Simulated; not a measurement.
Take PbTe in the rock salt structure (space group Fm-3m, No. 225; a = 6.5695 Å) as the base. Axes: x, y, z lie along the cube axes.

Modification: biaxial strain +0.42 %, plane normal [111], relaxed out of plane (Cartesian); in-plane vectors clamped, the third vector and the atoms free.

The values are results of PBE (plane waves to 420 eV, PAW, scalar-relativistic without spin-orbit coupling), not measurements.

**Question.** Give the band edges at the high-symmetry points of the new zone, measured from its valence-band maximum.

**Answer.** 
```
point  valence edge (eV)  conduction edge (eV)
-----  -----------------  --------------------
Γ                  -1.11                  3.99
T                  -0.05                  0.79
H₂                 -0.29                  1.72
H₀                 -0.29                  1.72
L                   0.00                  0.84
S₀                 -1.89                  3.55
S₂                 -1.89                  3.55
F                  -2.48                  3.52
```

The gap is 0.79 eV, indirect, L → T.

Spin-orbit coupling, missing from the scalar runs, can matter with Pb and Te. No phonon test of stability was made. Labels are those of the standard path for the cell's own space group.

The program is a first-principles code.
